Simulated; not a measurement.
**SrO under load (space group I4/mmm): band-edge transport data**

Data:

```yaml
crystal:
  lattice:
    - [0.00000, 2.64486, 2.52006]
    - [2.64486, 0.00000, 2.52006]
    - [2.64486, 2.64486, 0.00000]
  atoms:
    - { symbol: Sr, position: [0.00000, 0.00000, 0.00000] }
    - { symbol: O, position: [0.50000, 0.50000, 0.50000] }
```

Level of theory: PBE, rigid bands (plane waves, PAW, scalar-relativistic). Condition of this run: biaxial stress in (001) of -5.4 GPa (compression positive) (the target of the relaxation). How the cell was made: cell and atoms relaxed with PBEsol, then loaded as said.

```json
{
 "band_gap": "3.10 eV",
 "electron conductivity mass (300 K, dilute)": "0.42 (x), 0.42 (y), 1.21 (z) mₑ",
 "hole conductivity mass (300 K, dilute)": "6.2 (x), 6.2 (y), 0.39 (z) mₑ",
 "effective density of states N_c (300 K)": "1.2e19 cm⁻³",
 "effective density of states N_v (300 K)": "1.0e20 cm⁻³",
 "density_of_states_mass_electrons": "0.61 mₑ",
 "density_of_states_mass_holes": "2.5 mₑ",
 "Seebeck coefficient, n-type 1e19 cm⁻³, 300 K": "-235 μV/K",
 "best n-type power factor at 300 K for τ = 10 fs (best axis; densities from 1e16 to 1e21 cm⁻³ tried, whether or not they can be reached)": "8.2 μW/(cm·K²) at 3e20 cm⁻³",
 "Seebeck coefficient, p-type 1e19 cm⁻³, 300 K": "451 μV/K"
}
```

Rigid bands; masses and Seebeck coefficients take one relaxation time τ for all states and one kind of carrier; polarons and phonon drag are left out. Spin-orbit coupling is left out; where it splits the top of the valence band, N_v and the p-type Seebeck coefficient come out somewhat high without it. Geometry: cell and atoms relaxed with PBEsol.
